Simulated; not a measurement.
The structure below was relaxed with the program, PBE-D3(BJ), PAW, cutoff 420 eV, spin-orbit coupling left out, at pressure 15 GPa.

```xyz
8
Lattice="2.0300 -5.9353 0.0000 2.0300 5.9353 0.0000 0.0000 0.0000 9.3233" Properties=species:S:1:pos:R:3 pbc="T T T"
La     2.0300     2.9967     6.9925
La     2.0300    -2.9967     2.3308
I      2.0300    -1.5784     8.8336
I      2.0300     1.5784     0.4897
I      2.0300     1.5784     4.1719
I      2.0300    -1.5784     5.1514
I      2.0300     5.2573     2.3308
I      2.0300    -5.2573     6.9925
```

Find the space group and the Wyckoff positions.

Space group Cmcm (No. 63); a = 4.0601 Å, b = 11.8705 Å, c = 9.3233 Å, α = 90.00°, β = 90.00°, γ = 90.00°

| atom | site | symmetry | x | y | z |
|---|---|---|---|---|---|
| La | 4c | m2m | 0.0000 | 0.2475 | 0.7500 |
| I | 8f | m.. | 0.0000 | 0.3670 | 0.0525 |
| I | 4c | m2m | 0.0000 | 0.0571 | 0.2500 |

Describe the coordination.

The crystal has 16 atoms in its conventional cell. Cell: a = 4.0601 Å, b = 11.8705 Å, c = 9.3233 Å, α = 90.00°, β = 90.00°, γ = 90.00°. La is coordinated by 8 I at 3.059–3.157 Å and 1 I at 3.616 Å. I1 is coordinated by 3 La at 3.059–3.157 Å (trigonal pyramidal). I2 has 2 La at 3.082 Å and 1 La at 3.616 Å. (Neighbours: up to the widest gap in distance over summed covalent radii, below 1.35, at either atom; cation-cation and far metal-metal contacts left out.)

Spin-orbit coupling, missing from the scalar runs, can matter with I. Load acts through the strain it causes; cell and atoms are relaxed under it. Whether these cells are dynamically stable was not tested. Competing high-pressure phases were not computed. The cell was made from LaI3 (space group Cmcm, No. 63; a cell from a computed database, its experimental status unchecked; layered, stacked along the Cartesian x axis) by this change: pressure 15 GPa.
